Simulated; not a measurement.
Start from GaN in the zinc blende structure (space group F-43m, No. 216; a = 4.549 Å). Axes: x, y, z lie along the cube axes.

Perturbation: tensile biaxial strain of 2.08 % in the plane normal to [111], as in epitaxy on a mismatched substrate; the out-of-plane cell vector and the atoms relax.

Computed with Kohn–Sham DFT with the PBE functional, run with PAW and 420 eV plane waves, no SOC.

Q: Give the band edges at the high-symmetry points of the new zone, measured from its valence-band maximum.

A: 
| point | valence edge (eV) | conduction edge (eV) |
|---|---|---|
| Γ | 0.00 | 1.21 |
| T | -1.12 | 3.88 |
| H₂ | -3.45 | 5.96 |
| H₀ | -3.45 | 5.96 |
| L | -0.90 | 4.20 |
| S₀ | -2.02 | 4.87 |
| S₂ | -2.02 | 4.87 |
| F | -2.47 | 3.21 |

The gap is 1.21 eV, direct at Γ.

No phonon test of stability was made. This is not the structure that GaN has at room temperature and ambient pressure. Labels are those of the standard path for the cell's own space group.
